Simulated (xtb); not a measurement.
xtb 6.7.1, GFN2-xTB: FC(F)(F)[CH]C(F)(F)F, charge 0, multiplicity 2, 10 atoms. The geometry is a generated start, not checked to be a minimum at this level.

```json
{
 "method": "GFN2-xTB",
 "--acc": "1 (default)",
 "--etemp (K)": "300 (default)",
 "detailed input (--input)": "none: ANC optimiser, Lindh (1995) Hessian, microcycle=20, maxdispl=1.0, hlow=0.01 (default)",
 "basis_functions": "37",
 "valence_electrons": "55"
}
```

```xyz
10

F      1.8928    -0.0577    -1.1557
C      1.2775     0.2566     0.0042
F      2.1740     0.0269     0.9744
F      1.0436     1.5655    -0.0238
C      0.0553    -0.5631     0.2117
C     -1.3032    -0.0468    -0.0935
F     -1.3424     0.7201    -1.1841
F     -1.7928     0.7006     0.9203
F     -2.1677    -1.0485    -0.2733
H      0.1629    -1.5536     0.6197
```

Charge 0 and multiplicity 2 are set for this test and not shown to be the ground state. GFN-xTB has no spin term: --uhf 1 sets the occupations alone.

The structure is relaxed from this start with --opt LEVEL for the levels crude, sloppy, loose, lax, normal, tight, vtight, extreme, once each. Up to the end of the extreme run atoms move by at most 0.19 Å along an axis.

Question: Which level is enough to come within 1 meV of the tightest end point?

Answer: normal: 8 cycles against 42, ending 0.75 meV above.

```tsv
level	cycles	energy above the extreme run (meV)	gradient norm (eV/Å)
crude	1	3.2	0.15
sloppy	1	3.2	0.15
loose	1	3.2	0.15
lax	2	2.8	0.100
normal	8	0.75	0.021
tight	19	0.20	0.013
vtight	38	under 0.01	0.0057
extreme	42	—	0.0021
```
